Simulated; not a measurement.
Band-edge transport in semiconductors and insulators: KF (Fm-3m) under several functionals (unnamed code without spin-orbit coupling). The PBE cell:

```xyz
2
Lattice="0.0000 2.7103 2.7103 2.7103 0.0000 2.7103 2.7103 2.7103 0.0000" Properties=species:S:1:pos:R:3 pbc="T T T"
K      0.0000     0.0000     0.0000
F      2.7103     2.7103     2.7103
```

| Functional | cell relaxed with | volume (Å³/atom) | band gap | electron conductivity mass | hole conductivity mass | Seebeck coefficient, n-type 1e19 cm⁻³ |
|---|---|---|---|---|---|---|
| PBE | PBE | 19.91 | 5.96 eV | 0.56 mₑ | 6.0 mₑ | -226 μV/K |
| PBEsol | PBEsol | 18.68 | 6.15 eV | 0.55 mₑ | 5.0 mₑ | -223 μV/K |
| r2SCAN | PBEsol | 18.68 | (withheld) | (withheld) | (withheld) | (withheld) |

Problem. Given the cheaper levels, estimate the r2SCAN row.

Solution. 
- r2SCAN, band gap: 6.95 eV
- r2SCAN, electron conductivity mass: 0.55 mₑ
- r2SCAN, hole conductivity mass: 5.4 mₑ
- r2SCAN, Seebeck coefficient, n-type 1e19 cm⁻³: -224 μV/K

For the band gap, PBE gives 5.96 eV and r2SCAN 6.95 eV: PBE lies 14 % below.

The PBE and r2SCAN rows stand on cells whose volumes differ by 6.6 %, so the difference holds the effect of the cell as well as that of the functional.

Masses are for dilute carriers at 300 K, harmonic means over directions unless an axis is named. Seebeck coefficients are for the stated density at 300 K, with one relaxation time for all states and whether or not that doping can be reached. Spin-orbit coupling is left out.
